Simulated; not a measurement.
# ZrN, response to strain

Base system: ZrN in the rock salt structure (space group Fm-3m, No. 225; a = 4.586 Å; relaxed with 0.1 eV smearing). Axes: x, y, z lie along the cube axes.

Strains are applied to the cell and any free atomic positions relax; under stress the whole cell relaxes.

Method: r2SCAN (PAW; 500 eV plane waves; no spin-orbit coupling).

Notes on the quantities. energy relative to the base: free energy F.

| case | volume per atom | energy relative to the base | pressure |
|---|---|---|---|
| base | 12.06 Å³ | 0 meV/atom | 0.0 GPa |
| isotropic strain +3.86 % | 13.51 Å³ | +117 meV/atom | -23.3 GPa |
| uniaxial strain ε_xx = −2.70 % | 11.73 Å³ | +17 meV/atom | 8.1 GPa |
| uniaxial strain ε_yy = −0.16 % | 12.04 Å³ | +0.1 meV/atom | 0.4 GPa |
| uniaxial stress, 3 GPa compression along z | 12.02 Å³ | +0.6 meV/atom | – |

Stability under load was not tested beyond the relaxation. All final runs are without spin polarisation. An odd electron count without spin: ZrN.
